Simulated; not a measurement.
**(CdSe)15/(CdTe)5 zinc blende (001) superlattice on CdTe (CdSe held in this type, which need not be the stable form)**

A (001) superlattice of 15 double layers of CdSe and 5 of CdTe (both in the zinc blende type), in-plane lattice that of CdTe; the cell holds Cd20Se15Te5 (CdSe held in this type, which need not be the stable form). Offsets are the edge of CdTe less that of CdSe.

Methods: PBE (plane waves to 420 eV, PAW); HSE06 (plane waves to 420 eV, PAW). Geometries and values that name no level are of the first. Scalar-relativistic, without spin–orbit coupling; with elements this heavy it can move edges by tenths of an eV. Its k-point mesh 5×5×1, Fermi–Dirac width 0.01 eV. HSE06 ran on meshes of its own (4×4×1, 4×4×4, 4×4×3); its edges and gaps are taken over the mesh and over extra points off it, mostly where PBE has its edges.

The period is 58.37 Å and the in-plane lattice vector comes out as 4.680 Å. The strain of bulk CdSe held on this lattice, in plane and along the normal is +6.81 %, then -10.14 % and the PBE gap of the superlattice over the mesh and listed points off it is 0.23 eV. The HSE06 gap of the superlattice over the mesh and listed points off it comes out as 0.99 eV. The valence offset, CdTe less CdSe (PBE) comes out as +0.05 eV and the conduction offset, CdTe less CdSe (PBE) is +0.50 eV. The valence offset, CdTe less CdSe (HSE06 edges on the PBE line-up) is +0.13 eV, the conduction offset, CdTe less CdSe (HSE06 edges on the PBE line-up) comes out as +0.53 eV and the valence offset with the HSE06 line-up is +0.20 eV. The conduction offset with the HSE06 line-up is +0.60 eV.

```xyz
40
Lattice="4.6798 0.0000 0.0000 0.0000 4.6798 0.0000 0.0000 0.0000 58.3681" Properties=species:S:1:pos:R:3 pbc="T T T"
Cd     0.0000     0.0000     0.3339
Se     2.3399     0.0000     1.7448
Cd     2.3399     2.3399     3.1446
Se     0.0000     2.3399     4.5327
Cd     0.0000     0.0000     5.9261
Se     2.3399     0.0000     7.3164
Cd     2.3399     2.3399     8.7095
Se     0.0000     2.3399    10.1003
Cd     0.0000     0.0000    11.4937
Se     2.3399     0.0000    12.8860
Cd     2.3399     2.3399    14.2807
Se     0.0000     2.3399    15.6750
Cd     0.0000     0.0000    17.0713
Se     2.3399     0.0000    18.4676
Cd     2.3399     2.3399    19.8651
Se     0.0000     2.3399    21.2625
Cd     0.0000     0.0000    22.6600
Se     2.3399     0.0000    24.0574
Cd     2.3399     2.3399    25.4537
Se     0.0000     2.3399    26.8500
Cd     0.0000     0.0000    28.2444
Se     2.3399     0.0000    29.6391
Cd     2.3399     2.3399    31.0314
Se     0.0000     2.3399    32.4248
Cd     0.0000     0.0000    33.8156
Se     2.3399     0.0000    35.2087
Cd     2.3399     2.3399    36.5989
Se     0.0000     2.3399    37.9923
Cd     0.0000     0.0000    39.3805
Se     2.3399     0.0000    40.7802
Cd     2.3399     2.3399    42.1912
Te     0.0000     2.3399    43.8378
Cd     0.0000     0.0000    45.4870
Te     2.3399     0.0000    47.1434
Cd     2.3399     2.3399    48.7948
Te     0.0000     2.3399    50.4466
Cd     0.0000     0.0000    52.0984
Te     2.3399     0.0000    53.7498
Cd     2.3399     2.3399    55.4062
Te     0.0000     2.3399    57.0554
```
